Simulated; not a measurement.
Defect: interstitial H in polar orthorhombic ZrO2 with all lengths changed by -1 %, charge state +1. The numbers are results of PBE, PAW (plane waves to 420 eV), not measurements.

Settings: 96 host sites, the strained lattice (strain from the relaxed PBE one, atoms relaxed), the Γ point alone, smearing 0.01 eV, spin-restricted, no image-charge correction. No zero-point or tunnelling terms. The host's phase is taken as given; its stability against other phases was not computed. The charge state is imposed; whether it is stable for some Fermi level was not computed. Sites that were not tried may lie lower.

Barriers: single points on a 2×2×2 k-point mesh shifted by half a step at the bands' geometries.

The step: one H atom jumps by itself. Atoms about the jump, Cartesian Å from the middle of the jump, before and after:

```
atom     x0     y0     z0     x1     y1     z1
----  -----  -----  -----  -----  -----  -----
H1    -0.49  -0.32   0.28   0.49   0.32  -0.28
O2    -1.24   0.24  -0.01  -1.24   0.30  -0.12
O3     1.30   1.02  -0.07   1.28   0.91  -0.09
Zr4   -0.41   2.14   0.62  -0.56   2.09   0.65
O5     0.55  -1.64  -0.67   0.63  -1.65  -0.68
Zr6   -0.80  -0.77  -2.07  -0.83  -0.75  -2.02
Zr7    2.20  -0.70   0.59   2.28  -0.86   0.64
O8     0.05   0.98  -2.62   0.07   0.98  -2.63
O9     0.04   1.02   2.44   0.05   1.01   2.44
O10    0.76  -1.66   1.85   0.80  -1.70   1.87
Zr11   1.84   1.98  -1.94   1.84   2.01  -2.01
O12    0.63   3.42  -0.68   0.58   3.31  -0.67
```

### Question
Give the saddle-point geometry and the barrier.

### Answer

```
atom      x      y      z
----  -----  -----  -----
H1     0.05   0.28  -0.10
O2    -1.16   0.25  -0.08
O3     1.15   0.85  -0.09
Zr4   -0.55   2.14   0.69
O5     0.58  -1.73  -0.69
Zr6   -0.83  -0.80  -2.03
Zr7    2.20  -0.82   0.61
O8     0.03   0.94  -2.65
O9     0.01   1.01   2.47
O10    0.76  -1.71   1.86
Zr11   1.79   1.94  -1.96
O12    0.56   3.32  -0.65
```
It lies 0.40 eV above the start and 0.20 eV above the end. The saddle point's order was not checked.
